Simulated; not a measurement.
Consider the following.

```
CELL_PARAMETERS angstrom
      3.53745     0.00000     0.00000
     -1.76873     3.06352     0.00000
      0.00000     0.00000    10.68997
ATOMIC_POSITIONS crystal
  S  0.00000 0.00000 0.99624
  Pt 0.33333 0.66667 0.88031
  S  0.66667 0.33333 0.76485
  S  0.00000 0.00000 0.49624
  Pt 0.66667 0.33333 0.38031
  S  0.33333 0.66667 0.26485
```

No spin polarisation.

All numbers come from r2SCAN+rVV10/PAW, spin-orbit coupling left out. k-mesh 11×11×3 (Γ-centred); smearing 0.05 eV (Fermi–Dirac).

Task: Predict the band gap and gap character.

Result: The band gap is 1.08 eV and the gap character (in this cell's own zone, which can be folded) is indirect, k = (0, 0.091, 0) in the run's primitive reciprocal basis → Γ–M (54 % along).

Spin-orbit coupling, missing from the scalar runs, can matter with Pt. Whether these cells are dynamically stable was not tested. The cell was made from PtS2 in the CdI2 type structure (space group P-3m1, No. 164; layered, stacked along the Cartesian z axis) by this change: the layers are restacked (two layers a cell, second turned by 180° and shifted by a/√3 one way, start P6_3mc; a/√3 is a third of the long diagonal of a hexagonal layer's cell, and shifts in brackets are in units of the in-plane vectors) and relaxed.
